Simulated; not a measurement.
Band structure of C (P-1, 2 atoms in the cell).

```
C
1.0
    2.18163     0.00000     0.00000
   -1.09082     1.88935     0.00000
    0.00000     0.00000     3.54209
C
2
Cartesian
 -0.06211   1.21889   0.88881
  1.15293   0.67046   2.65328
```

Computed with PBE, PAW files (plane waves).

Settings: basis.ecutwfc = 420 eV; kpoints.mp_grid.grid = 14 14 8; hamiltonian.xc = pbe; hamiltonian.pseudopotentials = {kind: paw} (the program's default PAW files); scf.occupations.method = gaussian; scf.occupations.width = 0.05 eV; kpoints.band_path.npoints = 8.

The starting cell was generated: these elements placed on a structure prototype, without a prior relaxation; it need not be a known phase or ordering of this composition. Its atoms were displaced at random from the sites of space group no. 194.

Levels in eV from the Fermi level, bands 1 to 7:
| point | 1 | 2 | 3 | 4 | 5 | 6 | 7 |
|---|---|---|---|---|---|---|---|
| Γ | -18.60 | -9.15 | -8.46 | 6.01 | 6.68 | 7.61 | 8.30 |
| M | -10.16 | -9.82 | -2.09 | -2.08 | -0.79 | 0.69 | 2.38 |
| K | -8.13 | -7.48 | -5.93 | -0.01 | 0.16 | 0.17 | 0.27 |
| A | -16.15 | -16.06 | 1.74 | 1.85 | 7.10 | 7.15 | 7.18 |
| L | -7.93 | -7.85 | -7.46 | -7.39 | 4.06 | 4.12 | 4.68 |
| H | -6.04 | -5.96 | -5.24 | -5.16 | -3.62 | -3.54 | 5.80 |

Bands cross the Fermi level along this path, so the cell is metallic at this level.

Keys are those of the program.
